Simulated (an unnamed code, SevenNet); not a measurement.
**AlB2-type YSi₂: properties by level of theory**

| level (code) | equilibrium lattice constant a (Å) | lattice parameter c (Å) |
|---|---|---|
| SevenNet-0 | 4.108 | 3.954 |
| LDA (unnamed code) | [?] | [?] |
| PBE (unnamed code) | [?] | 3.958 |
| PBE-D3(BJ) (unnamed code) | [?] | [?] |
| r²SCAN+rVV10 (unnamed code) | 4.065 | [?] |

Fill in the missing entries.


- LDA (unnamed code), equilibrium lattice constant a (Å): 4.032
- LDA (unnamed code), lattice parameter c (Å): 3.866
- PBE (unnamed code), equilibrium lattice constant a (Å): 4.102
- PBE-D3(BJ) (unnamed code), equilibrium lattice constant a (Å): 4.055
- PBE-D3(BJ) (unnamed code), lattice parameter c (Å): 3.886
- r²SCAN+rVV10 (unnamed code), lattice parameter c (Å): 3.978

Caveats: the relaxation could not lower the start's symmetry, so the cell can be a saddle point above a distorted one (SevenNet-0, LDA, PBE, PBE-D3(BJ), r²SCAN+rVV10). The unnamed code's density-functional and Hartree–Fock values are scalar-relativistic unless marked +SOC, with PAW data made under PBE.

The crystal itself was run without spin with r²SCAN+rVV10; a magnetic state was not tried in these runs.

The cell is an idealised one with every silicon site filled. Real AlB2-type yttrium silicide is silicon-deficient, with vacancies in the silicon layers, and its cell has a clearly shorter a and longer c than these values.

The computed numbers hold no vibrational or temperature effects.
